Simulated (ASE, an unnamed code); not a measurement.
A thermal frame of LaB6 (CaB6 type), cell La8B48, with the crystal as the starting point [in the CHGNet run: it stayed crystalline; mean temperature 299 K (target 300 K); density 4.67 g/cm³], from MD with the machine-learned potential CHGNet 0.3.0 in ASE at 300 K. DFT level: PBE (plane waves, PAW; the unnamed code).

```yaml
plane_wave_cutoff: 420 eV
k-points: one point, (1/4, 1/4, 1/4)
Fermi-Dirac width: 0.086 eV
spin: not polarised; no spin-orbit coupling
```

A check of the k-sampling: on the last frame of the same run a denser mesh moved the PBE forces by 0.054 eV/Å rms, the static pressure by -0.12 GPa and the free energy by 1 meV/atom. CHGNet's forces on these frames are only 0.62 times the DFT ones, so the atoms are displaced more than DFT's own dynamics would at this temperature.

```xyz
56
Lattice="8.3397 0.0000 0.0000 0.0000 8.3397 0.0000 0.0000 0.0000 8.3397" Properties=species:S:1:pos:R:3 pbc="T T T"
La    -0.1697    -0.1290     0.2910
B      3.1030     1.9125     2.1428
B      1.8634     0.6566     2.3181
B      1.7948     3.1625     2.1921
B      0.6431     1.8201     2.4302
B      1.9880     1.9289     3.5170
B      1.6671     1.9076     1.0363
La    -0.1441    -0.0793     4.4770
B      3.0846     1.8961     6.5077
B      1.8060     0.6342     6.3702
B      1.8465     3.1079     6.4422
B      0.6290     1.9507     6.3868
B      1.7652     1.9220     7.7096
B      1.9790     1.8671     5.2043
La    -0.3506     4.1388     0.1441
B      3.1194     5.9205     2.4642
B      1.8882     4.8110     2.3114
B      1.7925     7.3638     2.2610
B      0.5720     6.0828     2.2623
B      1.8071     6.0846     3.5535
B      1.8223     6.0984     1.0666
La    -0.2536     4.1902     4.4062
B      3.0756     6.1186     6.5304
B      1.9145     4.8427     6.4750
B      1.8560     7.3704     6.5435
B      0.5780     6.1316     6.5764
B      1.8932     6.1394     7.7642
B      1.7949     5.9814     5.2416
La     4.0081    -0.0950     0.2497
B      7.2077     1.7760     2.4760
B      5.8917     0.5552     2.5187
B      6.1486     3.1253     2.3734
B      4.7725     1.8322     2.2149
B      5.8810     1.9031     3.6092
B      6.1323     1.8560     1.1062
La     3.8162    -0.2633     4.2948
B      7.2499     1.8287     6.4250
B      5.9878     0.6785     6.6083
B      5.9308     3.1642     6.5591
B      4.7166     1.8517     6.5121
B      6.0793     1.8709     7.7714
B      5.9600     1.9226     5.2447
La     3.9084     3.8476     0.3811
B      7.2365     6.1102     2.3052
B      6.1115     4.7700     2.3715
B      5.9174     7.2243     2.4405
B      4.7669     6.0192     2.3622
B      5.9856     6.1093     3.6676
B      6.0097     6.1203     1.1281
La     4.0488     4.1404     4.4904
B      7.2343     6.1678     6.5561
B      6.0431     4.8849     6.5520
B      5.9669     7.3655     6.5165
B      4.7277     6.1194     6.5773
B      5.9291     6.1537     7.8653
B      5.9517     6.1890     5.2930
```

Forces from the machine-learned potential CHGNet 0.3.0 on some atoms (eV/Å):

```
atom              Fx Fy Fz
----  --------------------
B2     -0.502 -0.061 0.325
B7     0.778 -0.045 -0.140
B11      0.288 1.366 0.153
B32   -0.578 -0.517 -0.268
B33      0.115 0.515 0.278
B34    0.134 -0.049 -0.187
B35    -0.332 -0.103 0.326
B39    0.501 -0.177 -0.270
La43    0.013 0.420 -0.349
B54    0.414 -0.064 -0.057
```

Question: Give the DFT forces on the same atoms (eV/Å), the static pressure (no kinetic part).

Answer: 
```csv
atom,Fx Fy Fz
B2,-0.631 -0.244 0.845
B7,1.323 -0.118 -0.401
B11,0.381 2.037 0.237
B32,-1.242 -0.732 -0.362
B33,-0.029 0.881 0.438
B34,0.410 0.005 0.015
B35,-0.591 -0.098 0.439
B39,0.740 0.037 -0.402
La43,0.204 0.889 -0.846
B54,0.429 -0.091 -0.132
```
static pressure (no kinetic part): -0.06 GPa
